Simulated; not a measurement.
```xyz
36
Lattice="4.3834 0.0000 0.0000 -2.1917 3.7961 0.0000 0.0000 0.0000 64.8393" Properties=species:S:1:pos:R:3 pbc="T T T"
Ga     0.0000     0.0000     0.0103
Sb     0.0000     0.0000     2.7128
Ga     0.0000     5.0615     3.6171
Sb     0.0000     5.0615     6.3029
Ga     0.0000     2.5308     7.2035
Sb     0.0000     2.5308     9.8902
Ga     0.0000     0.0000    10.7957
Sb     0.0000     0.0000    13.4992
Ga     0.0000     2.5308    14.4072
Sb     0.0000     2.5308    17.1068
Ga     0.0000     0.0000    18.0148
Sb     0.0000     0.0000    20.7148
Ga     0.0000     2.5308    21.6234
Sb     0.0000     2.5308    24.3259
Ga     0.0000     0.0000    25.2302
Sb     0.0000     0.0000    27.9160
Ga     0.0000     5.0615    28.8166
Sb     0.0000     5.0615    31.5033
Ga     0.0000     2.5308    32.4088
Sb     0.0000     2.5308    35.1123
Ga     0.0000     5.0615    36.0203
Sb     0.0000     5.0615    38.7199
Ga     0.0000     2.5308    39.6279
Sb     0.0000     2.5308    42.3279
Ga     0.0000     5.0615    43.2365
Sb     0.0000     5.0615    45.9390
Ga     0.0000     2.5308    46.8433
Sb     0.0000     2.5308    49.5291
Ga     0.0000     0.0000    50.4297
Sb     0.0000     0.0000    53.1164
Ga     0.0000     5.0615    54.0219
Sb     0.0000     5.0615    56.7254
Ga     0.0000     0.0000    57.6334
Sb     0.0000     0.0000    60.3330
Ga     0.0000     5.0615    61.2410
Sb     0.0000     5.0615    63.9410
```

The numbers are results of PBE (plane waves to 420 eV, PAW), not measurements. No spin–orbit coupling; with elements this heavy it can move edges by tenths of an eV. Its k-point mesh 12×12×1, Fermi–Dirac width 0.01 eV.

Which polytype is this, and how does it compare with the cubic form?

GaSb 18R (hcchhh), stacking ACBABABACBCBCBACAC, hexagonality 67 %, space group R3m (a stacking that need not occur in nature); +8.7 meV/atom against 3C, layer spacing over a = 0.8218 (ideal 0.8165).
